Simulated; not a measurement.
A structure of 4H silicon carbide strained to wurtzite GaN (strained as in a stack) off equilibrium:

```xyz
8
Lattice="3.2185 0.0000 0.0000 -1.6092 2.7873 0.0000 0.0000 0.0000 9.9257" Properties=species:S:1:pos:R:3 pbc="T T T"
Si     0.0000     0.0000     4.9614
Si     0.0000     0.0000     9.9242
Si     1.6092     0.9291     7.4433
Si     0.0000     1.8582     2.4805
C      0.0000     0.0000     6.8219
C      0.0000     0.0000     1.8591
C      1.6092     0.9291     9.3097
C      0.0000     1.8582     4.3469
```

The numbers are results of PBE (plane waves to 420 eV, PAW), not measurements. Scalar-relativistic, without spin–orbit coupling. Its k-point mesh 10×10×3, Fermi–Dirac width 0.01 eV.

**Question.** What forces act on the atoms (eV/Å, in the order given), and what is the pressure?

**Answer.** 
| atom | Fx | Fy | Fz |
|---|---|---|---|
| Si1 | 0.000 | 0.000 | -0.536 |
| Si2 | 0.000 | 0.000 | -0.536 |
| Si3 | 0.000 | 0.000 | -0.485 |
| Si4 | 0.000 | 0.000 | -0.485 |
| C5 | 0.000 | 0.000 | 0.476 |
| C6 | 0.000 | 0.000 | 0.476 |
| C7 | 0.000 | 0.000 | 0.545 |
| C8 | 0.000 | 0.000 | 0.545 |

Pressure: -10.22 GPa.
